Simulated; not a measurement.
Take BaZrO₃ in the cubic perovskite structure (space group Pm-3m, No. 221; a = 4.227 Å) as the base. Axes: x, y, z lie along the cube axes.

Computed with PBE (PAW, no SOC).

For the base:

| Item | Value |
|---|---|
| Smallest direct gap | 3.40 eV |
| Band gap | 3.18 eV |
| Pressure | 0.01 GPa |

Modification: uniaxial strain ε_zz = −2.40 %, all other strain components held at zero, atoms relaxed at fixed cell.

Task: What happens to the smallest direct gap?

Result: The smallest direct gap decreases by 0.076 eV to 3.33 eV.

Task: Estimate the effect on the band gap.

Result: The band gap shrinks by 0.03 eV (3.18 eV → 3.15 eV).

Task: What does the calculation give for the pressure after the change?

Result: The pressure (mean of the normal stresses, compression positive) grows by 3.99 GPa, from 0.01 GPa to 4.00 GPa.

Task: Estimate the effect on the electron mass.

Result: The electron mass comes out as 2.6 mₑ along z, 0.36 mₑ across (at Γ).

Effective masses come from finite differences of ±0.01 Å⁻¹. No phonon test of stability was made.
